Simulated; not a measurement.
**Alloy series in KTaO3**

Start from KTaO3 in the cubic perovskite structure (space group Pm-3m, No. 221; a = 3.9901 Å).

The other end (x = 1) is KTaS3 in the cubic perovskite structure (space group Pm-3m, No. 221; a hypothetical phase, not in the database extracts checked): 22.69 Å³/atom, gap zero; this end may not be an ambient phase.

S replaces a fraction x of O; each row is one arrangement (x, atoms in the cell, starting space group or random), fully relaxed.

Computed with r2SCAN, no spin-orbit coupling.

Notes on the quantities. deviation of the volume from the linear: Vegard-type) interpolation; mixing energy: to 0.01 eV only: unlike meshes or grids; against an end that may be hypothetical.

| change | band gap | deviation of the volume from the linear | mixing energy |
|---|---|---|---|
| base | 2.63 eV | – | – |
| x(S) = 0.167, 10 atoms, P4/mmm | 1.50 eV | [?] | +0.06 eV/atom |
| x(S) = 0.333, 10 atoms, Pmma | zero | -2.2 % | [?] |
| x(S) = 0.333, 10 atoms, P4/mmm | zero | +0.8 % | +0.34 eV/atom |
| x(S) = 0.5, 10 atoms, Cmmm | zero | -2.0 % | +0.06 eV/atom |
| x(S) = 0.667, 10 atoms, P4/mmm | zero | +1.1 % | +0.33 eV/atom |
| x(S) = 0.667, 10 atoms, Amm2 | 1.01 eV | +11.1 % | +0.07 eV/atom |
| x(S) = 0.833, 10 atoms, Cmmm | zero | -1.1 % | +0.01 eV/atom |

**Question.** Some entries are withheld; estimate them.

**Answer.** 
- x(S) = 0.167, 10 atoms, P4/mmm, deviation of the volume from the linear: -0.5 %
- x(S) = 0.333, 10 atoms, Pmma, mixing energy: +0.08 eV/atom

Each cell is one ordered arrangement of few atoms, which overstates ordering effects compared with a random alloy. With Ta present, leaving out spin-orbit coupling can change the band edges. Whether these cells are dynamically stable was not tested. No Hubbard U is applied, and correlation can decide whether such a compound is a metal. The final runs are not spin-polarised. Under x(S) = 0.5, 10 atoms, Cmmm and x(S) = 0.667, 10 atoms, Amm2 the cell changed shape so far that it is another structure. Gaps under 0.05 eV, about the width of the smearing, are given as zero. A zero or small gap of KTaSO2, K2Ta2S3O3 and K2Ta2S5O can be the functional's error rather than a property of the material.
